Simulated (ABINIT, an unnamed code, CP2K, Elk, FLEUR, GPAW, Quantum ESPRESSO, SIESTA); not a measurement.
**Code comparison for K₂S (Fm-3m, 3 atoms in the cell)**

Self-consistent single point.

```
CELL_PARAMETERS angstrom
      0.00000     3.73649     3.73649
      3.73649     0.00000     3.73649
      3.73649     3.73649     0.00000
ATOMIC_POSITIONS crystal
  K  0.25000 0.25000 0.25000
  K  0.75000 0.75000 0.75000
  S  0.00000 0.00000 0.00000
```

Shared settings, as the unnamed code writes them: kpoints.mp_grid.grid = 6 6 6; scf.occupations.method = fermi_dirac; scf.occupations.width = 0.05 eV. Potentials and cutoffs stand in the table.

| code | model | pressure (GPa) | gap on the mesh (eV) | cutoff |
|---|---|---|---|---|
| CP2K | PBEsol, GPW, DZVP-MOLOPT-SR-GTH basis, GTH-PBE potentials (GTH_POTENTIALS) | -0.85 | 2.283 | grid 500 Ry |
| GPAW | PBEsol, GPAW PAW datasets PBEsol (made by gpaw-setup) | -1.01 | 2.218 | 600 eV |
| FLEUR | PBEsol, all-electron FLAPW (FLEUR), scalar-relativistic valence | – | 2.234 | Kmax 3.8 1/bohr |
| ABINIT | PBEsol, PAW (JTH v2.0 PBE PAW, files made for PBE) | -0.92 | 2.216 | 21 Ha |
| Quantum ESPRESSO | PBEsol, GBRV 1.5 ultrasoft (PBESOL) pseudopotentials | -1.75 | 2.214 | 40 Ry |
| unnamed code | PBEsol, default PAW files made with PBE | -0.98 | 2.216 | 420 eV |
| SIESTA | GGA PBEsol, numerical atomic orbitals TZP, PseudoDojo PBEsol standard norm-conserving potentials (rewritten from UPF to PSML) | -1.14 | 1.934 | grid 400 Ry |
| Elk | PBEsol, all-electron FP-LAPW, Elk's shipped species files, APW+lo basis with extra local orbitals | – | 2.219 | rgkmax 8 |

A dash marks a value that a program does not give, or that is left out as unsure.

Gaps are read on the mesh.

The spread over the programs that give each value: pressure within 0.90 GPa; gap on the mesh within 0.349 eV.

CP2K and SIESTA use small atom-centred bases, whose incompleteness enters pressures, forces and empty levels differently from a plane-wave cutoff. FLEUR and Elk treat all electrons, but the usual bases taken here (sphere radii, linearisation, local orbitals, empty states) were not tested for convergence, so the values are no reference for the others. The unnamed code's pressure is given at a fixed set of plane waves, as the other plane-wave codes print theirs. Such a pressure carries an error from the incomplete basis, and the cutoffs were not tested for convergence. Quantum ESPRESSO's value at 40 Ry (-1.75 GPa) stands apart from all the others and sets most of the spread in pressure, so that spread is no measure of how far the codes differ at convergence. In the gap, SIESTA (by 0.282) lies more than 0.12 eV from the median of the plane-wave programs.

The starting cell has typed, rounded lattice constants, without a prior relaxation at this level. Its lattice was rescaled by a random factor within 2.5 % of one.

Keys are those of the unnamed code.
